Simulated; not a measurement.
Start of a relaxation of fcc Ir, six planes-slab (6 atoms):

```yaml
crystal:
  lattice:
    - [2.72000, 0.00000, 0.00000]
    - [-1.36000, 2.35559, 0.00000]
    - [0.00000, 0.00000, 29.10400]
  atoms:
    - { symbol: Ir, position: [0.33333, 0.66667, 0.30923] }
    - { symbol: Ir, position: [0.66667, 0.33333, 0.38554] }
    - { symbol: Ir, position: [0.00000, 0.00000, 0.46185] }
    - { symbol: Ir, position: [0.33333, 0.66667, 0.53815] }
    - { symbol: Ir, position: [0.66667, 0.33333, 0.61446] }
    - { symbol: Ir, position: [0.00000, 0.00000, 0.69077] }
```

Level of theory: PBE+D3(BJ) (plane waves to 420 eV, PAW). Spin–orbit coupling is left out. Its k-point mesh 21×21×1, Fermi–Dirac width 0.05 eV.

Held fixed: cell quantities c, alpha, beta; free forces relaxed under 0.01 eV/Å.

What does it relax into, and how much energy is released?

The energy falls by 0.060 eV, and the end has space group P-3m1, which the start had and the run cannot lower.

```yaml
crystal:
  lattice:
    - [2.69386, 0.00000, 0.00000]
    - [-1.34693, 2.33295, 0.00000]
    - [0.00000, 0.00000, 29.10400]
  atoms:
    - { symbol: Ir, position: [0.33333, 0.66667, 0.30986] }
    - { symbol: Ir, position: [0.66667, 0.33333, 0.38535] }
    - { symbol: Ir, position: [0.00000, 0.00000, 0.46155] }
    - { symbol: Ir, position: [0.33333, 0.66667, 0.53845] }
    - { symbol: Ir, position: [0.66667, 0.33333, 0.61465] }
    - { symbol: Ir, position: [0.00000, 0.00000, 0.69014] }
```
